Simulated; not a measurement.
Start from Cs in the bcc (W type) structure (space group Im-3m, No. 229).

```
CELL_PARAMETERS angstrom
     -3.13761     3.13761     3.13761
      3.13761    -3.13761     3.13761
      3.13761     3.13761    -3.13761
ATOMIC_POSITIONS crystal
  Cs 0.00000 0.00000 0.00000
```

The other end (x = 1) is Li in the bcc (W type) structure (space group Im-3m, No. 229): 21.03 Å³/atom, gap zero.

Level of theory: r2SCAN, scalar-relativistic without spin-orbit coupling.

Modification: a fraction x = 0.667 of the Cs sites is given to Li, ordered in a cell of 3 atoms (starting symmetry I4/mmm) and fully relaxed.

Starting cell:

```yaml
crystal:
  lattice:
    - [0.00000, -4.79727, 0.00000]
    - [0.00000, 0.00000, -4.79727]
    - [7.19591, 2.39864, 2.39864]
  atoms:
    - { symbol: Cs, position: [0.00000, 0.00000, 0.00000] }
    - { symbol: Li, position: [0.33333, 0.33333, 0.66667] }
    - { symbol: Li, position: [0.66667, 0.66667, 0.33333] }
```

**Question.** How does this affect the mixing energy and deviation of the volume from the linear?

**Answer.** The mixing energy is +0.16 eV/atom (to 0.01 eV only: unlike meshes or grids); the deviation of the volume from the linear (Vegard-type) interpolation comes out as -18.3 %.

These are small ordered cells, not random alloys; other orderings at the same x differ. Stability against distortions was not tested. The final runs are not spin-polarised. An odd electron count without spin: CsLi2.
